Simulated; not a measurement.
```
CELL_PARAMETERS angstrom
      3.86969     3.97081     0.00165
     -3.86972     3.97073     0.00102
      0.00053     0.00288     7.78368
ATOMIC_POSITIONS crystal
  Sr 0.98982 0.00398 0.99889
  Sr 0.00919 0.98728 0.49889
  Ca 0.46929 0.49060 0.99730
  Ca 0.49779 0.46793 0.49727
  Ti 0.49367 0.97945 0.24956
  Ti 0.49473 0.97975 0.74521
  Ti 0.98402 0.49059 0.24523
  Ti 0.98381 0.48951 0.74987
  O  0.47883 0.95291 0.99995
  O  0.53857 0.04934 0.50000
  O  0.05042 0.53853 0.99997
  O  0.96009 0.47090 0.49992
  O  0.29798 0.72188 0.28907
  O  0.29915 0.72099 0.70977
  O  0.72492 0.29522 0.20996
  O  0.72572 0.29428 0.78889
  O  0.23102 0.22724 0.24813
  O  0.23122 0.22702 0.75238
  O  0.79452 0.79081 0.25173
  O  0.79493 0.79063 0.74835
```

All values below come from PBE (plane waves to 420 eV, PAW). No spin–orbit coupling; the runs are not spin-polarised; PBE gaps are too small against experiment. Its k-point mesh 4×4×3, Fermi–Dirac width 0.01 eV.

Question: Give the composition and order of this alloy cell, and its volume, bond lengths and gap.

Answer: A 20-atom cell of (Sr,Ca)TiO3 started in the perovskite structure, site fractions Sr 0.500, Ca 0.500, short-range order -0.33 among the nearest mixed sites (0 is random, a negative value favours unlike neighbours), space group P1 at the end.
| Property | Value |
|---|---|
| volume per atom | 11.96 Å³ |
| O–Ti bonds (within 1.22 times the sum of covalent radii) | 1.989 Å on average, from 1.841 to 2.218 (24) |
| O–Sr bonds (within 1.22 times the sum of covalent radii) | 2.700 Å on average, from 2.525 to 2.991 (20) |
| Sr–Ti bonds (within 1.22 times the sum of covalent radii) | 3.389 Å on average, from 3.305 to 3.457 (16) |
| Ca–Ti bonds (within 1.22 times the sum of covalent radii) | 3.389 Å on average, from 3.310 to 3.461 (16) |
| check of the structure type | not passed: over a tenth of the atoms count other neighbours than the ideal type within 1.2 times their shortest bond (scaled by covalent radii), so no mixing enthalpy is given |
| PBE gap over the mesh and listed points off it | 2.12 eV |
